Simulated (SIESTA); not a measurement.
Worked example: relaxation of cell and atoms of KTaO3 (Pm-3m, 5 atoms in the cell) in SIESTA.

Computed with GGA PBEsol, numerical atomic orbitals TZP, PseudoDojo PBEsol standard norm-conserving potentials (rewritten from UPF to PSML) (SIESTA 5.4.2).

```xyz
5
Lattice="3.9949 0.0000 0.0000 0.0000 3.9949 0.0000 0.0000 0.0000 3.9949" Properties=species:S:1:pos:R:3 pbc="T T T"
K      1.9974     1.9974     1.9974
Ta     0.0000     0.0000     0.0000
O      0.0000     1.9974     0.0000
O      1.9974     0.0000     0.0000
O      0.0000     0.0000     1.9974
```

Reference input (self-consistent single point, DFT, GGA PBEsol, numerical atomic orbitals TZP, PseudoDojo PBEsol standard norm-conserving potentials (rewritten from UPF to PSML)): XC.functional = GGA; XC.authors = PBEsol; potentials = PseudoDojo PBEsol standard; PAO.BasisSize = TZP; PAO.EnergyShift = 0.01 Ry; MeshCutoff = 300 Ry; kgrid.MonkhorstPack = 6 6 6; OccupationFunction = FD; ElectronicTemperature = 10 K; MaxSCFIterations = 150; SCF.Mixer.Method = Pulay; SCF.Mixer.Weight = 0.25. This run's input differs from it in these lines:

```diff
@@ -45,2 +45,7 @@
 Diag.ParallelOverK           true
+MD.TypeOfRun                 Broyden
+MD.Steps                     40
+MD.MaxForceTol               0.02 eV/Ang
+MD.VariableCell              true
+MD.MaxStressTol              0.05 GPa
 WriteForces                  true
```

Output, abridged:

```
        iscf     Eharris(eV)        E_KS(eV)     FreeEng(eV)     dDmax    Ef(eV) dHmax(eV)
   scf:    1    -3901.532257    -3925.865017    -3925.865017  2.359072 -3.586654 15.277795
   scf:    2    -3942.132554    -3935.844104    -3935.844104  0.360423 -6.681028  6.772547
   scf:    3    -3937.343200    -3937.074789    -3937.074789  0.058432 -6.207085  1.196418
   scf:    4    -3937.030906    -3937.108950    -3937.108950  0.135964 -6.500085  1.296721
   scf:    5    -3937.026917    -3937.137100    -3937.137100  0.028203 -6.051162  0.912769
   scf:    6    -3937.169315    -3937.172823    -3937.172823  0.009285 -5.745305  0.200305
   scf:    7    -3937.171408    -3937.173780    -3937.173780  0.006801 -5.832991  0.137610
   scf:    8    -3937.174577    -3937.174523    -3937.174523  0.001454 -5.789231  0.017693
   scf:    9    -3937.174544    -3937.174538    -3937.174538  0.000265 -5.793344  0.002174
   scf:   10    -3937.174538    -3937.174538    -3937.174538  0.000042 -5.793964  0.000015
SCF Convergence by DM+H criterion
max |DM_out - DM_in|         :     0.0000423144
max |H_out - H_in|      (eV) :     0.0000147767
SCF cycle converged after 10 iterations

Using DM_out to compute the final energy and forces

siesta: E_KS(eV) =            -3937.1745

siesta: E_KS - E_eggbox =     -3937.1745

siesta: Atomic forces (eV/Ang):
     1   -0.000000   -0.000000   -0.000000
     2   -0.000000   -0.000000   -0.000000
     3   -0.000000    0.000000   -0.000000
     4    0.000000   -0.000000   -0.000000
     5   -0.000000   -0.000000    0.000000
   Tot   -0.000000   -0.000000   -0.000000
   Max    0.000000
   Res    0.000000    sqrt( Sum f_i^2 / 3N )
   Max    0.000000    constrained

Stress tensor Voigt[x,y,z,yz,xz,xy] (kbar):       12.78       12.78       12.78        0.00        0.00        0.00
   [... lines left out ...]
siesta: Pressure (static):        -12.77681467  kBar
siesta: Pressure (total):        -12.77681467  kBar
No target stress found, assuming hydrostatic MD.TargetPressure.
Target stress (kBar)
outcell: Cell volume (Ang**3)        :     63.3492
        iscf     Eharris(eV)        E_KS(eV)     FreeEng(eV)     dDmax    Ef(eV) dHmax(eV)
siesta: Pressure (static):          0.07592074  kBar
siesta: Pressure (total):          0.07592074  kBar
outcell: Cell volume (Ang**3)        :     63.3492
siesta: FreeEng =     -3937.176144
   [... lines left out ...]
siesta:    -0.000047   -0.000000   -0.000000
siesta:    -0.000000   -0.000047   -0.000000
siesta:    -0.000000   -0.000000   -0.000047

siesta: Cell volume =         63.349234 Ang**3

siesta: Pressure (static):
siesta:                Solid            Molecule  Units
siesta:           0.00000052          0.00000052  Ry/Bohr**3
siesta:           0.00004739          0.00004740  eV/Ang**3
siesta:           0.07592074          0.07593898  kBar
```

The run converged. 

Summary of the result:
- Free energy E − TS: -3937.1761 eV
- Top of the valence band (on the code's own zero): -6.85 eV
- Gap on the k-point mesh: 1.92 eV
- Pressure: 0.01 GPa
- Final cell: a = b = c = 3.986 Å, α = β = γ = 90.00°
- Final volume per atom: 12.67 Å³
- Relaxation steps: 4

The starting cell comes from a database of computed structures (which also holds hypothetical and non-ambient phases and stackings), without a prior relaxation at this level. Spin-orbit coupling is off. Values carry the incompleteness of an atom-centred basis. The basis of the alkali or alkaline-earth atoms may lack their empty d shell, which can raise the gap.

Cost on one core of a shared machine: roughly 90 s.
